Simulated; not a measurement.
Cost and result by functional for the surface energy, mean of two unlike faces, of the (0001) surface of epsilon TaN in its 1x1 cell (cut with top plane 3 N + Ta, bottom plane 2 Ta), outermost plane spacing 1.46 Å in the ideal cut, in the program (plane waves, PAW). Single points on the PBE structure, on one kind of machine; costs are rough ratios of the slab run's core time (references not counted) to the cheapest single point. r2SCAN's cost holds its higher cutoff (500 against 420 eV). Differences are taken against r2SCAN for comparison alone: no measured value is at hand, so the table doesn't rank accuracy.

Set-up: 24 atoms, N12Ta12, 10.2 Å thick at the start (thin: gaps and levels are the slab's own); mesh 8x8x1; 0.1 eV smearing; dipole correction on; all atoms relaxed; held to the start's symmetry, so lower structures may exist; no spin, no spin-orbit, no U. These notes are the PBE run's.

| functional | relative cost | surface energy, mean of two unlike faces, (J/m²) | less r2SCAN (J/m²) |
|---|---|---|---|
| RPBE | 1 | 2.99 | -0.54 |
| LDA | 1 | 3.83 | 0.30 |
| PBEsol | 1 | 3.63 | 0.09 |
| r2SCAN | 2 | 3.53 | 0.00 |
| PBE (the relaxed run's value) | – | 3.25 | -0.28 |

The values span 0.84 J/m², while the single points' costs differ by a factor of roughly 2. Differences are of unrounded values.

The program is a first-principles code.
